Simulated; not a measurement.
# Au, response to strain

Take Au in the fcc (Cu type) structure (space group Fm-3m, No. 225; a = 4.083 Å; relaxed with 0.1 eV smearing) as the base. Axes: x, y, z lie along the cube axes.

Strains are applied to the cell and any free atomic positions relax.

The values are results of plane-wave PAW DFT at the PBEsol level (unnamed code 420 eV), no SOC, not measurements.

Candidates:
(a) uniaxial strain ε_zz = −2.50 %
(b) uniaxial strain ε_zz = −3.00 %
(c) uniaxial strain ε_zz = +1.50 %

Notes on the quantities. energy relative to the base: free energy F.

Question: Order them by energy relative to the base, highest first.

Answer: (b) uniaxial strain ε_zz = −3.00 % (+10 meV/atom), (a) uniaxial strain ε_zz = −2.50 % (+6.9 meV/atom), (c) uniaxial strain ε_zz = +1.50 % (+2.3 meV/atom)

Stability against distortions was not tested.
